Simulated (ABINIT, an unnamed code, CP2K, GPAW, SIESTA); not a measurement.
Code comparison for C (Fd-3m, 2 atoms in the cell)

Band-structure calculation.

```yaml
crystal:
  lattice:
    - [0.00000, 1.78038, 1.78038]
    - [1.78038, 0.00000, 1.78038]
    - [1.78038, 1.78038, 0.00000]
  atoms:
    - { symbol: C, position: [0.50000, 0.50000, 0.50000] }
    - { symbol: C, position: [0.75000, 0.75000, 0.75000] }
```

Shared settings, as the unnamed code writes them: kpoints.mp_grid.grid = 13 13 13; scf.occupations.method = fermi_dirac; scf.occupations.width = 0.01 eV. Potentials and cutoffs stand in the table.

```
code                                                                                                                      model  gap along the path (eV)  smallest direct gap (eV)       cutoff
------  -----------------------------------------------------------------------------------------------------------------------  -----------------------  ------------------------  -----------
unnamed                                                                                                          PBE, PAW files                     4.15                      5.61       420 eV
ABINIT                                                 PBE, norm-conserving pseudopotentials (PseudoDojo nc-sr-05 PBE standard)                     4.20                      5.64        41 Ha
GPAW                                                                               PBE, GPAW PAW datasets PBE (gpaw-data 1.0.1)                     4.18                      5.61       950 eV
SIESTA  GGA PBE, numerical atomic orbitals DZP, PseudoDojo PBE standard norm-conserving potentials (rewritten from UPF to PSML)                     4.28                      5.70  grid 300 Ry
CP2K                                                    PBE, GPW, DZVP-MOLOPT-PBE-GTH basis, GTH-PBE potentials (POTENTIAL_UZH)                     4.56                      5.71  grid 400 Ry
```

The spread over the programs that give each value: gap along the path within 0.41 eV; smallest direct gap within 0.10 eV.

SIESTA and CP2K use small atom-centred bases, whose incompleteness enters pressures, forces and empty levels differently from a plane-wave cutoff.

In the gap along the path, CP2K stands apart from the plane-wave programs. The programs sample the path at different densities and can miss the conduction-band minimum between Γ and X by different amounts (GPAW finds 4.16 eV on its k-mesh, below its 4.18 eV along the path), so differences of a few hundredths of an eV in this column don't rank the potentials.

The starting cell comes from a database of computed structures (which also holds hypothetical and non-ambient phases and stackings), without a prior relaxation at this level.

Left out of this page: Quantum ESPRESSO, Elk and FLEUR (not drawn, or without a comparable value).

Keys are those of the unnamed code.
